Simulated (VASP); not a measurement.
## Ir: stress against strain

Ir (fcc, Fm-3m, 14.081 Å³/atom at rest, cube axes along x, y and z) under a strain ε along a cube axis (axis z), the other axes held. PBEsol in VASP (plane waves, PAW), 480 eV, 20×20×20 Γ-centred mesh, Methfessel-Paxton smearing 0.10 eV; the cell holds one atom, so no ions need relaxing. Stress is positive for a compressed cell.

Here s stands for strain and y for stress zz.

| strain (%) | stress zz (GPa) |
|---|---|
| -3.00 | ? |
| -1.50 | 10.22 |
| -1.00 | 6.67 |
| -0.50 | 3.23 |
| 0.00 | -0.10 |
| 0.50 | -3.32 |
| 1.00 | -6.43 |
| 1.50 | -9.43 |

Fit y of the 7 rows that show it with a straight line. Means: s 0, y 0.120. About the means, the sum of products is -45.850 and the sum of squares of s is 7.0000; the slope is their ratio. Least squares gives y = 0.120 - 6.5500·s. Residuals (row less fit): 0.275, 0.000, -0.165, -0.220, -0.165, 0.000, 0.275; standard error 0.225 (degrees of freedom: 5). The slope gives the elastic constant C11 = 655 ± 9 GPa.

Task: Predict the withheld y at s = -3.00 from the fit, and compare with the calculation.

Result: y = 0.120 - 6.5500 × (-3.0) = 19.770 GPa. The calculation gives 21.53 GPa, 1.760 GPa above the prediction (5.7 % of the range of y in the table). The row lies outside the fitted rows, so this is an extrapolation. From the scatter of the fitted rows alone, a prediction at this place has a standard error of 0.351 GPa, so the miss is 5.0 times that.

One order more, fitted to all 13 runs of the series, follows each within 0.02, so the miss is the next term of a smooth law. In a metal these values are sensitive to mesh and smearing; energies are taken to zero smearing, stresses follow the free energy. Rows are the converged runs of the series near zero and its far end; series whose fitted rows scatter by over a few per cent of the range, as at a crossing or softening among them, aren't shown in this form. Most that stay on the fit to the last digits aren't either.
